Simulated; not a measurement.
The slab is C(111) 1x1 surface, 12 top atoms, 3 bilayers, bottom bilayer H-capped and fixed, every top atom capped by H; cell 7.5 x 8.7 Å; about 5 Å thick over the host's atoms, 36 atoms held. These are PBE-D3(BJ) (plane waves to 420 eV, PAW) values and carry that method's errors. k mesh 2 x 1 x 1. The slab states were run without spin polarisation. Slab thickness, cell and mesh are as stated and are not converged limits. No zero-point or entropy terms are included. Each state was relaxed from one prepared geometry.

End state of this step: AlCl3 exchanges a ligand with a surface C-H group and HCl forms. Atoms near the product:

```
atom    x (Å)  y (Å)   z (Å)
------  -----  -----  ------
H(30)   7.531  4.350   7.822
H(47)   3.798  2.144   7.803
H(62)   5.118  3.532  10.519
H(79)   6.287  2.176   7.818
H(94)   5.045  4.350   7.821
H(95)   6.291  6.535   7.817
Al(a0)  2.490  4.347   8.785
Cl(a1)  6.253  4.180  10.519
Cl(a2)  2.052  5.963  10.091
Cl(a3)  2.980  2.705  10.089
```

Task: What energy does it take to move HCl into the gas, one a cell, with the surface relaxed behind it, and what are its closest contacts before it leaves?

Result: 0.33 eV. Its closest contacts to the rest of the cell: H(62)...Cl(a3) 2.33 Å, H(62)...H(94) 2.82 Å, Cl(a1)...H(94) 2.96 Å.

Here AlCl3 is the monomer.
